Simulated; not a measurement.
Take CdGa$_{2}$Se$_{4}$ (space group I-4, No. 82) as the base.

```
CELL_PARAMETERS angstrom
     -2.93405     2.93405     5.48938
      2.93405    -2.93405     5.48938
      2.93405     2.93405    -5.48938
ATOMIC_POSITIONS crystal
  Se 0.39951 0.41032 0.53414
  Se 0.58968 0.12383 0.98919
  Se 0.87617 0.86537 0.46586
  Se 0.13463 0.60049 0.01081
  Ga 0.75000 0.25000 0.50000
  Ga 0.50000 0.50000 0.00000
  Cd 0.00000 0.00000 0.00000
```

Cartesian axes are those of the cell as printed.

The values are results of Kohn–Sham DFT with the PBE functional, run with PAW and 420 eV plane waves, scalar-relativistic without spin-orbit coupling, not measurements.

One thing is altered: the cell is compressed by 2.25 % along x with no lateral relaxation; the atoms relax in the strained cell.

Problem. Predict the stress tensor and what it implies for the stiffness.

Solution. Stress of the strained cell less that of the base (GPa, compression positive):
```
   1.11    0.02    0.00
   0.02    0.49    0.00
   0.00    0.00    0.64
```

Then −Δσ_ii/ε with ε = -0.0225 gives secant stiffness values (nonlinear terms included at this strain): C11 ≈ 49 GPa, C12 ≈ 22 GPa and C13 ≈ 28 GPa.

Stability against distortions was not tested.
